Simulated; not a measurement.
We consider quartz-high SiO₂ (high-temperature phase), described by revPBE (PAW).

Settings: plane-wave cutoff 520 eV, scalar-relativistic PAW data made under PBE.

Computed at the level's own relaxed cell.

Q: Predict the equilibrium volume per atom, lattice constant a and c axis length.

A: 
- equilibrium volume per atom = 14.21 Å³/atom
- lattice constant a = 5.132 Å
- c axis length = 5.607 Å

Note: symmetry holds this phase in the static calculation, where it need not be a minimum; held by symmetry at 0 K, a high-temperature phase can be a saddle point; the volume lies 7 % above that of the published cell; the bulk modulus comes from volumes at which shape and atoms were relaxed.

The computed numbers hold no vibrational or temperature effects.
